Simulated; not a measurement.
## Input and output of a self-consistent single point for a (100) slab of Zr (cut from a parent of space group no. 194; 12 atoms in the cell)

Method of the run: PBE, PAW files (plane waves).

Input as run:

Input:
```yaml
crystal:
  lattice:
    - [3.187228, 0.000000, 0.000000]
    - [0.000000, 10.254928, 0.000000]
    - [0.000000, 0.000000, 21.435000]
  atoms:
    - { symbol: Zr, position: [0.745370, 0.000000, 0.413287] }
    - { symbol: Zr, position: [0.745370, 0.500000, 0.413287] }
    - { symbol: Zr, position: [0.745370, 0.250000, 0.326569] }
    - { symbol: Zr, position: [0.245370, 0.750000, 0.369928] }
    - { symbol: Zr, position: [0.245370, 0.000000, 0.543359] }
    - { symbol: Zr, position: [0.245370, 0.500000, 0.543359] }
    - { symbol: Zr, position: [0.245370, 0.250000, 0.456641] }
    - { symbol: Zr, position: [0.745370, 0.750000, 0.500000] }
    - { symbol: Zr, position: [0.745370, 0.000000, 0.673431] }
    - { symbol: Zr, position: [0.745370, 0.500000, 0.673431] }
    - { symbol: Zr, position: [0.745370, 0.250000, 0.586713] }
    - { symbol: Zr, position: [0.245370, 0.750000, 0.630072] }
basis:
  ecutwfc: 30.9 Ry
kpoints:
  mp_grid:
    grid: [10, 4, 1]
hamiltonian:
  xc: pbe
  pseudopotentials:
    paw: { folder: ./paw }
    kind: paw
efield:
  axis: 3
  dipole_correction: true
scf:
  occupations:
    method: fermi_dirac
    width: 0.0073 Ry
output:
  forces: true
  eigenvalues: true
```

The program printed (abridged):

```
WARN dft: RAYON_NUM_THREADS=1 ignored (pool sized by the plan → 1); use --threads N
Pseudopotentials: kind: paw
Pseudopotential: Zr, paw, valence charge 12
Crystal: 12 atoms, lattice volume = 700.599 Å³
Basis set: ecut = 420.4159175005146 eV, 13695 PW (Γ), exchange–correlation on 48×144×288 points (8 copies of the dense FFT grid, shifted against one another)
Bands: 87, of which v1, the nominal top of the filled ones, is band 72 counted from 1 (71 counted from 0)
Symmetry: 4 space group operations
Space group: Pmm2 (ITA 25), of the structure as read, at distance tolerance 8.9e-5 Å
k-points: 18 of 40
Initial density: superposition of atomic densities (neutral atoms: chi_scale 0, normalization atom)
Initial wavefunctions: pseudopotential atomic-orbital guess
Eigensolver: davidson
Functional: x = pbe(κ = 0.804, μ = 0.2195149727645171), c = pbe(β = 0.06672455060314922)
SCF iter   1: F=—  HF=-50210.142610 eV  |F-HF|=—  |Δ(HF+E_count)|=         —  Δρ=3.62e-2  dr2=1.55e2  ethr=3.10e-3  p=0.000 e·Å  D=3.31e-9 V/Å  ΔV_dip=-0.00 eV  dr2_dipole=2.33e-1  V_vac-E_F(+/−)=7.28/7.28 eV  ⟨swp⟩=10.1  Hψ=7791  notcnv=0
all-band conjugate gradients solve this SCF's bands
efield: sawtooth ramp at fractional position 0.9500 (placed from the atoms, in the widest stretch of the axis that holds none …
preconditioner: auto → LDOS
SCF iter   2: F=—  HF=-50212.643586 eV  |F-HF|=—  |Δ(HF+E_count)|=    2.50e0  Δρ=5.41e-2  dr2=3.66e2  ethr=3.10e-3  p=-0.278 e·Å  D=-7.18e-2 V/Å  ΔV_dip=1.54 eV  dr2_dipole=4.46e1  V_vac-E_F(+/−)=1.55/0.01 eV  ⟨swp⟩=16.2  Hψ=11674  notcnv=0  recentre
SCF iter   3: F=—  HF=-50200.744608 eV  |F-HF|=—  |Δ(HF+E_count)|=    1.19e1  Δρ=1.56e-2  dr2=2.66e1  ethr=3.10e-3  p=-0.085 e·Å  D=-2.20e-2 V/Å  ΔV_dip=0.47 eV  dr2_dipole=1.62e-1  V_vac-E_F(+/−)=5.38/4.92 eV  ⟨swp⟩=14.4  Hψ=8720  notcnv=1
SCF iter   4: F=—  HF=-50198.826426 eV  |F-HF|=—  |Δ(HF+E_count)|=    1.92e0  Δρ=4.32e-3  dr2=5.15e-1  ethr=3.10e-3  p=0.029 e·Å  D=7.40e-3 V/Å  ΔV_dip=-0.16 eV  dr2_dipole=5.07e-2  V_vac-E_F(+/−)=3.72/3.88 eV  ⟨swp⟩=8.6  Hψ=3658  notcnv=0
SCF iter   5: F=—  HF=-50198.832859 eV  |F-HF|=—  |Δ(HF+E_count)|=   6.43e-3  Δρ=1.86e-3  dr2=1.82e-1  ethr=3.57e-4  p=0.021 e·Å  D=5.41e-3 V/Å  ΔV_dip=-0.12 eV  dr2_dipole=2.11e-4  V_vac-E_F(+/−)=3.41/3.53 eV  ⟨swp⟩=3.5  Hψ=2381  notcnv=0
SCF iter   6: F=—  HF=-50198.829060 eV  |F-HF|=—  |Δ(HF+E_count)|=   3.80e-3  Δρ=5.07e-4  dr2=1.91e-2  ethr=1.26e-4  p=0.018 e·Å  D=4.54e-3 V/Å  ΔV_dip=-0.10 eV  dr2_dipole=4.48e-3  V_vac-E_F(+/−)=3.49/3.58 eV  ⟨swp⟩=2.0  Hψ=2009  notcnv=0
SCF iter   7: F=—  HF=-50198.828801 eV  |F-HF|=—  |Δ(HF+E_count)|=   2.60e-4  Δρ=2.27e-4  dr2=3.30e-3  ethr=1.33e-5  p=0.016 e·Å  D=4.03e-3 V/Å  ΔV_dip=-0.09 eV  dr2_dipole=1.86e-4  V_vac-E_F(+/−)=3.46/3.55 eV  ⟨swp⟩=2.5  Hψ=2091  notcnv=0
SCF iter   8: F=—  HF=-50198.828654 eV  |F-HF|=—  |Δ(HF+E_count)|=   1.47e-4  Δρ=8.17e-5  dr2=2.50e-4  ethr=2.29e-6  p=0.013 e·Å  D=3.27e-3 V/Å  ΔV_dip=-0.07 eV  dr2_dipole=4.56e-6  V_vac-E_F(+/−)=3.43/3.50 eV  ⟨swp⟩=2.7  Hψ=2158  notcnv=0
SCF iter   9: F=—  HF=-50198.828675 eV  |F-HF|=—  |Δ(HF+E_count)|=   2.07e-5  Δρ=4.82e-5  dr2=1.00e-4  ethr=1.74e-7  p=0.009 e·Å  D=2.43e-3 V/Å  ΔV_dip=-0.05 eV  dr2_dipole=2.27e-5  V_vac-E_F(+/−)=3.43/3.48 eV  ⟨swp⟩=3.6  Hψ=2975  notcnv=0
SCF iter  10: F=—  HF=-50198.829145 eV  |F-HF|=—  |Δ(HF+E_count)|=   4.70e-4  Δρ=1.56e-5  dr2=1.03e-5  ethr=6.94e-8  p=0.008 e·Å  D=2.14e-3 V/Å  ΔV_dip=-0.05 eV  dr2_dipole=1.68e-6  V_vac-E_F(+/−)=3.43/3.47 eV  ⟨swp⟩=2.0  Hψ=2519  notcnv=0
SCF iter  11: F=—  HF=-50198.829146 eV  |F-HF|=—  |Δ(HF+E_count)|=   5.15e-7  Δρ=3.88e-6  dr2=4.77e-7  ethr=7.13e-9  p=0.008 e·Å  D=2.05e-3 V/Å  ΔV_dip=-0.04 eV  dr2_dipole=8.09e-9  V_vac-E_F(+/−)=3.43/3.47 eV  ⟨swp⟩=3.3  Hψ=2213  notcnv=0
SCF iter  12: F=-50198.829146 eV  HF=-50198.829146 eV  |F-HF|=2.08e-8  |Δ(HF+E_count)|=   3.58e-7  Δρ=1.66e-6  dr2=5.00e-8  ethr=6.94e-11  p=0.008 e·Å  D=2.04e-3 V/Å  ΔV_dip=-0.04 eV  dr2_dipole=1.61e-9  V_vac-E_F(+/−)=3.43/3.47 eV  ⟨swp⟩=20.9  [...]
WARN: efield: at this solve's end the planar-averaged density reaches 1.47e-5 e/Å³ inside the ramp window [0.9033, 0.0967] (bound 1e-5 e/Å³) …
SCF 1 converged in 12 iterations: F = -50198.829146 eV  dr2 = 5.00e-8
SCF converged after 12 iterations
Free energy (F): -50198.829146 eV
Harris-Foulkes:  -50198.829146 eV  (|F-HF|=2.08e-8)
Internal energy: -50198.159583 eV  (E = F + TS)
E sigma→0 (E₀):  -50198.494365 eV
Entropy (-TS):   -0.669563 eV (-55.797 meV/atom)
Fermi energy:    3.569088 eV
Dipole field:    D = 0.002011 V/Å  (p = 0.007787 e·Å, saw-weighted, corrected)
Work function:   Φ+ = 3.4280 eV   Φ− = 3.4713 eV
Levels:          The Fermi level and band energies are counted from a zero that moves with the ramp; work functions are not
Vacuum region:   at the solve's end the planar-averaged density reaches 1.47e-5 e/Å³ inside the ramp window [0.9033, 0.0967] (bound 1e-5 e/Å³)
--- Per-component energies (eV) ---
  E_band       = -2661.873518
  E_kinetic    = 3771.968493
  E_local      = -83210.991088  (includes V_loc(G=0)·N_el)
  E_nonlocal   = 905.972181
  E_hartree    = 39588.803201
  E_xc         = -1842.761881
  E_vxc        = -2175.425556  (∫ρ·V_xc dr)
  E_paw        = -35566.835454  (= ΣΔE_a)
  E_vpaw       = -1130.913774  (= ΣTr[D̂ρ^β])
  E_aug_tail   = -0.000301  (compensation charges beyond the density's cutoff)
  E_efield     = 0.000008  (sawtooth field / dipole correction)
  E_vefield    = -0.067273  (∫n·V_field dr)
  E_ewald      = 26155.685257
  E_smearing   = -0.669563  (= −TS)
  E_closure    = -0.000000  (closes the sum)
  Σ components = -50198.829146   (vs F -50198.829146, Δ=0.00e0)
--- Forces (eV/Å), atoms counted from 1 ---
  atom   1  Zr     0.00000000    -0.14749504    -0.13484195
  atom   2  Zr     0.00000000     0.14749504    -0.13484195
  atom   3  Zr     0.00000000     0.00000000     1.09786974
  atom   4  Zr     0.00000000     0.00000000     0.24093097
  atom   5  Zr     0.00000000     0.10688696     0.41449822
  atom   6  Zr     0.00000000    -0.10688696     0.41449822
  atom   7  Zr     0.00000000     0.00000000    -0.79027420
  atom   8  Zr     0.00000000     0.00000000    -0.33323999
  atom   9  Zr     0.00000000    -0.07037867    -0.70590377
  atom  10  Zr     0.00000000     0.07037867    -0.70590377
  atom  11  Zr     0.00000000     0.00000000     0.47768903
  atom  12  Zr     0.00000000     0.00000000     0.15944323
  max |Σ_I F_I| component: 7.62e-5 eV/Å
--- Band table (eV; the first three rows and the last of 18) ---
  k-point 0: bands = ["-45.7100", "-45.5988", "-45.5951", "-45.4606", "-45.1834", "-45.1505", "-45.1436", "-45.1096", "-45.0540", "-45.0094", "-44.9960", "-44.9782", "-23.8604", "-23.8454", "-23.8364", "-23.7628", "-23.7533", "-23.7247", "-23.6936", [...]
  k-point 1: bands = ["-45.7100", "-45.5984", "-45.5955", "-45.4606", "-45.1820", "-45.1512", "-45.1459", "-45.1087", "-45.0540", "-45.0066", "-44.9957", "-44.9808", "-23.8586", "-23.8451", "-23.8344", "-23.7704", "-23.7346", "-23.7256", "-23.6958", [...]
  k-point 2: bands = ["-45.7100", "-45.5979", "-45.5961", "-45.4606", "-45.1804", "-45.1525", "-45.1478", "-45.1079", "-45.0539", "-45.0037", "-44.9945", "-44.9843", "-23.8572", "-23.8450", "-23.8320", "-23.7739", "-23.7261", "-23.7081", "-23.7072", [...]
  k-point 17: bands = ["-45.6615", "-45.5467", "-45.5460", "-45.4052", "-45.1138", "-45.0964", "-45.0891", "-45.0377", "-45.0267", "-44.9779", "-44.9584", "-44.9379", "-23.8798", "-23.8385", "-23.8003", "-23.7955", "-23.7773", "-23.7680", [...]
```

The run converged in 12 iterations.

The starting cell was generated: these elements placed on a structure prototype, without a prior relaxation; here it is double-hcp zirconium (close-packed layers stacked ABAC along the second axis), not the hcp ground state (stacked AB), which has the same space group. The slab is cut from that crystal, and its faces are unrelaxed. Its lattice was rescaled in the plane by a random factor within 2.5 % of one. Forces in this geometry exceed 1 eV/Å.

Cost on one core of a shared machine: roughly 60 s.
